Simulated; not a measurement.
Surface energy of the (100) surface of fcc Ir in its 1x1 cell (the real clean face reconstructs), outermost plane spacing 1.94 Å in the ideal cut, worked from total energies, which count from the potentials' own zero.

Computed with PBE (plane waves to 420 eV, PAW).

Set-up: 6 atoms, 9.7 Å thick at the start (thin: gaps and levels are the slab's own); mesh 14x14x1; 0.1 eV smearing; dipole correction on; all atoms relaxed; held to the start's symmetry, so lower structures may exist; no spin, no spin-orbit, no U.

| quantity | value |
|---|---|
| slab, Ir6 | -71609.1754 eV |
| bulk cell, Ir, on the slab's in-plane mesh | -11935.3060 eV |
| area of one face | 7.492 Å² |

Q: What surface energy follows, as the mean over the slab's two faces?

A: the slab holds N = 6 bulk cells, so E(slab) − N·E(bulk) = 2.660 eV. Divided by 2A = 14.98 Å² this is 177.5 meV/Å², and with 1 eV/Å² = 16.02 J/m², γ = 2.84 J/m².
